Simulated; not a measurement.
**MoTe2: strain along the normal**

MoTe2 (2H layered, P6_3/mmc, 24.170 Å³/atom and stress up to 0.01 GPa in the relaxed cell, c along z) under an equal strain ε in the (0001) plane with the normal axis free, as in a coherent film. PBE-D3(BJ) in a plane-wave DFT program (PAW, default set), 420 eV, 11×11×3 Γ-centred mesh, Fermi-Dirac smearing 0.05 eV; ions are relaxed, or left where forces stay under 0.02 eV/Å, within the symmetry of each cell.

Here s stands for strain and y for normal strain.

| strain (%) | normal strain (%) |
|---|---|
| -1.20 | 0.55 |
| -0.60 | 0.28 |
| 0.00 | 0.00 |
| 0.60 | -0.28 |
| 1.20 | -0.56 |
| 3.00 | ? |

Task: Using a straight line, estimate the missing y at s = 3.00 from the other rows, showing the fit.

Result: Means: s 0, y -0.002. About the means, the sum of products is -1.6680 and the sum of squares of s is 3.6000; the slope is their ratio. Least squares gives y = -0.002 - 0.4633·s. Residuals (row less fit): -0.004, 0.004, 0.002, 0.000, -0.002; standard error 0.004 (degrees of freedom: 3). The slope, -0.463 ± 0.002, is the elastic response of the normal axis, −2C13/C33. At the withheld row, y = -0.002 - 0.4633 × 3.0 = -1.392%. The calculation gives -1.35%, 0.042% above the prediction (2.2 % of the range of y in the table). The row lies outside the fitted rows, so this is an extrapolation. The scatter of the fitted rows lies at the last printed digit.

A polynomial of degree 2 through the 10 other runs of the series gives -1.35 there, so most of the miss is curvature that the fit leaves out. Spin-orbit coupling is left out, which can shift these values for the heavy elements here. Rows are the converged runs of the series near zero and its far end; series whose fitted rows scatter by over a few per cent of the range, as at a crossing or softening among them, aren't shown in this form, nor equations of state whose B0' disagrees with the runs' pressures. Most that stay on the fit to the last digits aren't either.
